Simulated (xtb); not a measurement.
xtb 6.7.1, GFN2-xTB: Sb(Cl)2(Et) (C[CH2][Sb]([Cl])[Cl]), 10 atoms. The geometry is a generated start, not checked to be a minimum at this level.

- run flags = --grad
- method = GFN2-xTB
- --acc = 1 (default)
- --etemp (K) = 300 (default)
- basis functions = 43
- valence electrons = 32

```xyz
10

Sb     0.1468     1.6861     0.8381
Cl    -1.7366     2.2939    -0.4462
Cl     1.7164     2.8033    -0.5249
C      0.4179    -0.1951    -0.2513
C     -0.3825    -1.3233     0.3623
H      1.4827    -0.4152    -0.2428
H      0.1109    -0.0063    -1.2783
H     -1.4476    -1.1037     0.3278
H     -0.0978    -1.4894     1.4007
H     -0.2102    -2.2504    -0.1853
```

One run each on 1 thread. Values of broydamp tried: 0.02, 0.05, 0.1, 0.2, 0.4 (default), 0.6, 0.8, 1.

**Question.** Predict the course of the SCC iterations along this series.

**Answer.** Fewest SCC iterations, within one of each other: 0.4 (default) with 14, 0.6 with 13, 0.8 with 13, 1 with 13. The count rises to 21 at 0.02. All converge to one solution.

```tsv
broydamp	SCC iterations	end
0.02	21	same solution
0.05	20	same solution
0.1	18	same solution
0.2	16	same solution
0.4 (default)	14	same solution
0.6	13	same solution
0.8	13	same solution
1	13	same solution
```
